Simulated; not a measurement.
System: rutile NiF2. Method: r²SCAN (PAW).

Settings: plane-wave cutoff 560 eV, 8×8×12 k mesh (along the axes of the cell as run), Fermi–Dirac smearing 0.01 eV, spin-polarised with parallel moments, scalar-relativistic PAW data made under PBE.

A third-order Birch–Murnaghan fit to the energies gives V0 = 11.058 Å³/atom, B0 = 126 GPa, B′ = 4.8.

```json
[
 {"V (Å³/atom)": "10.616", "P (GPa)": "5.67"},
 {"V (Å³/atom)": "10.837", "P (GPa)": "[?]"},
 {"V (Å³/atom)": "11.058", "P (GPa)": "0.00"},
 {"V (Å³/atom)": "11.279", "P (GPa)": "[?]"},
 {"V (Å³/atom)": "11.501", "P (GPa)": "[?]"}
]
```

Problem. Estimate the withheld pressures from this fit; the answers are the runs' own values.

Solution. 
- 10.837, P (GPa): 2.67
- 11.279, P (GPa): -2.38
- 11.501, P (GPa): -4.49

The formula P = (3/2) B0 (x^(7/3) − x^(5/3)) [1 + (3/4)(B′ − 4)(x^(2/3) − 1)] with x = V0/V meets the computed pressures within 0.02 GPa when these rounded values are put in.

Shape and atoms are relaxed at each volume.

Note: the magnetic order was assumed, not searched for or taken from measurement; without U or exact exchange, gaps and moments of open d shells tend to come out too small; the bulk modulus comes from volumes at which shape and atoms were relaxed.

The result took very roughly 40 core-minutes.
